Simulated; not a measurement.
A computed series for TiS2: response to strain

Base system: TiS$_{2}$ in the CdI2 type structure (space group P-3m1, No. 164; a = 3.410 Å, c = 5.741 Å; layered, stacked along the Cartesian z axis). Axes: x lies along a and z along c of the hexagonal cell.

Strains are applied to the cell and any free atomic positions relax; under biaxial strain the out-of-plane vector relaxes too.

The values are results of r2SCAN+rVV10, PAW, 500 eV (spin-orbit coupling left out), not measurements.

```json
[
 {"biaxial strain, plane normal [001], relaxed out of plane (%)": "0", "out-of-plane strain (%)": "0.00"},
 {"biaxial strain, plane normal [001], relaxed out of plane (%)": "0.8", "out-of-plane strain (%)": "-0.38"},
 {"biaxial strain, plane normal [001], relaxed out of plane (%)": "1.16", "out-of-plane strain (%)": "-0.57"},
 {"biaxial strain, plane normal [001], relaxed out of plane (%)": "1.53", "out-of-plane strain (%)": "-0.75"},
 {"biaxial strain, plane normal [001], relaxed out of plane (%)": "3.36", "out-of-plane strain (%)": "-1.67"},
 {"biaxial strain, plane normal [001], relaxed out of plane (%)": "4.22", "out-of-plane strain (%)": "?"},
 {"biaxial strain, plane normal [001], relaxed out of plane (%)": "4.75", "out-of-plane strain (%)": "-2.40"}
]
```

### Question
Fit ε⊥ = −νε + γε² (strains in %) to the rows shown and predict the withheld row.

### Answer
Least squares on the printed values gives ν = 0.48 (the biaxial Poisson response) and γ = -0.005 (largest residual 0.01 %); this predicts -2.12 %, and the run gives -2.11 %, in agreement.

Whether these cells are dynamically stable was not tested. All final runs are without spin polarisation.
